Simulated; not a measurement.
Effect of 3 layers on hypothetical CsCl type NbAs

The parent structure is NbAs in the CsCl type structure (space group Pm-3m, No. 221; a = 3.180 Å; a hypothetical phase, not in the database extracts checked). Axes: x, y, z lie along the cube axes.

Perturbation: a free-standing slab of 3 layers (6 atoms, 2 a layer) is cut normal to [110], with 15 Å of vacuum and the in-plane cell held at bulk.

Level of theory: PBEsol, PAW, 420 eV (spin-orbit coupling left out). Γ-centred 15×10×1 mesh, Fermi–Dirac width 0.05 eV, for the changed cell.

The layer's space group (with vacuum) is Pmmm (No. 47) and the shortest interatomic distance shrinks by 0.152 Å (2.754 Å → 2.602 Å). The band gap is still zero and the excess energy per area of both faces (slab less bulk energy over the cell's area: twice a surface energy) is 2.7 J/m² (uncertain by up to 0.07 J/m²). The thickness between the outermost nuclei comes out as 4.66 Å and the change of the spacing d12 (between the mean heights of the outer and middle layers) from its bulk value of 2.249 Å comes out as -2.5 %. The outer layers are rumpled, with As further out than Nb.

Final structure:

```yaml
crystal:
  lattice:
    - [3.18021, 0.00000, 0.00000]
    - [0.00000, 4.49750, 0.00000]
    - [0.00000, 0.00000, 19.49750]
  atoms:
    - { symbol: Nb, position: [0.00000, 0.25000, 0.39437] }
    - { symbol: As, position: [0.50000, 0.75000, 0.38062] }
    - { symbol: Nb, position: [0.00000, 0.75000, 0.50000] }
    - { symbol: As, position: [0.50000, 0.25000, 0.50000] }
    - { symbol: Nb, position: [0.00000, 0.25000, 0.60563] }
    - { symbol: As, position: [0.50000, 0.75000, 0.61938] }
```

The excess energy carries the mismatch between the slab's and the bulk's meshes. Stability against distortions was not tested. All final runs are without spin polarisation. Magnetic order was not tried.
